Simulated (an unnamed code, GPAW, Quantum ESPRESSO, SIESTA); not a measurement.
## Code comparison for a (100) slab of ZrO2 (cut from a parent of space group no. 225; 6 atoms in the cell)

Self-consistent single point.

```
CELL_PARAMETERS angstrom
      3.51686     0.00000     0.00000
     -3.51686     3.51686     0.00000
      0.00000     0.00000    15.81760
ATOMIC_POSITIONS crystal
  O  0.50000 0.50000 0.37932
  O  0.50000 0.00000 0.37932
  O  0.50000 0.00000 0.54023
  O  0.50000 0.50000 0.54023
  Zr 0.00000 0.00000 0.62068
  Zr 0.00000 0.50000 0.45977
```

All programs got the same cell, k-point mesh and kind of occupations (in the unnamed code's words: kpoints.mp_grid.grid = 11 11 1; scf.occupations.method = fermi_dirac; scf.occupations.width = 0.05 eV); potentials, basis and cutoffs are each program's usual ones.

| code | model | largest force (eV/Å) | k-points | cutoff |
|---|---|---|---|---|
| SIESTA | GGA PBE, numerical atomic orbitals DZP, PseudoDojo PBE standard norm-conserving potentials (rewritten from UPF to PSML) | 5.748 | 61 | grid 350 Ry |
| Quantum ESPRESSO | PBE, PseudoDojo stringent norm-conserving (PBE) pseudopotentials | 5.668 | 21 | 95 Ry |
| GPAW | PBE, GPAW PAW datasets PBE (gpaw-data 1.0.1) | 5.640 | 36 | 950 eV |
| unnamed code | PBE, default PAW files | 5.663 | 21 | default |

Size of the force on each atom (eV/Å): Sizes of forces hide their directions.

| code | O1 | O2 | O3 | O4 | Zr5 | Zr6 |
|---|---|---|---|---|---|---|
| SIESTA | 1.073 | 1.071 | 3.360 | 3.362 | 3.104 | 5.748 |
| Quantum ESPRESSO | 1.131 | 1.131 | 3.410 | 3.410 | 3.414 | 5.668 |
| GPAW | 1.209 | 1.209 | 3.381 | 3.381 | 3.554 | 5.640 |
| unnamed code | 1.127 | 1.127 | 3.404 | 3.404 | 3.399 | 5.663 |

The spread over the programs that give each value: largest force within 0.108 eV/Å.

The starting cell comes from a database of computed structures (which also holds hypothetical and non-ambient phases and stackings), without a prior relaxation at this level. The slab is cut from that crystal, and its faces are unrelaxed. Its lattice was rescaled in the plane by a random factor within 2.5 % of one. On the unnamed code's run: Spin polarisation is off, though cut faces can carry moments; the slab shows no gap. The two faces of this cut differ, and no dipole correction was used. In the base run, forces exceed 1 eV/Å.

Why do the programs differ, and what cannot be compared?

Differences of this kind can come from the potentials, where these differ, and from what each basis and cutoff leave unconverged. The zero of total energies and Fermi levels follows the potentials and each program's conventions, so they are not compared here. SIESTA uses small atom-centred bases, whose incompleteness enters pressures, forces and empty levels differently from a plane-wave cutoff. The programs reduce the same mesh by symmetry to different extents, which changes the work and not the result. In the force vectors, SIESTA (by 0.310) and GPAW (by 0.139) lie more than 0.08 eV/Å from the median of the plane-wave programs.

Left out of this page: ABINIT (with a known weakness of the program); CP2K (unsound by tests on forces, stress, charge or solver warnings); FLEUR (stopped by limits of time or memory).

The unnamed code is a first-principles code.

Keys are those of the unnamed code.
